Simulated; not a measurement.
CsCl-type TiCo was calculated with r²SCAN+rVV10 (plane waves, PAW).

Settings: plane-wave cutoff 560 eV, 18×18×18 k mesh, Fermi–Dirac smearing 0.05 eV, no spin polarisation, scalar-relativistic PAW data made under PBE.

Pressure at four volumes; x = ln(V/12.742 Å³). One pressure is withheld.

```
V (Å³/atom)        x  P (GPa)
-----------  -------  -------
11.977       -0.0619    13.86
12.742        0.0000    -0.01
13.252        0.0392    -7.17
13.506        0.0582        ?
```

**Question.** Pass a parabola P(x) through the three rows shown, estimate the bulk modulus and its pressure derivative near zero pressure, and predict the withheld pressure.

**Answer.** Slopes between the rows: (-0.01 − (13.86))/(0.0000 − (-0.0619)) = -224.07 and (-7.17 − (-0.01))/(0.0392 − (0.0000)) = -182.65 GPa. Their difference over the span 0.1011 is c = 41.42/0.1011 = 409.7 GPa, so P(x) = 13.86 + (-224.07)(x − (-0.0619)) + 409.7 (x − (-0.0619))(x − (0.0000)). At the middle row B = −dP/dx = −[-224.07 + 409.7 × 0.0619] = 198.7 GPa, and B′ = dB/dP = 2c/B = 4.1. At x = 0.0582 the parabola gives -10.19 GPa; the run gives -10.24 GPa. The Birch–Murnaghan fit to the energies at all volumes has B0 = 198 GPa and B′ = 4.1.

Measured, for comparison: bulk modulus 154 GPa (room temperature, no zero-point or thermal correction; as tabulated in Yamada et al. (2019), arXiv:1910.09660). Computed (rounded) less measured: bulk modulus +29 %.
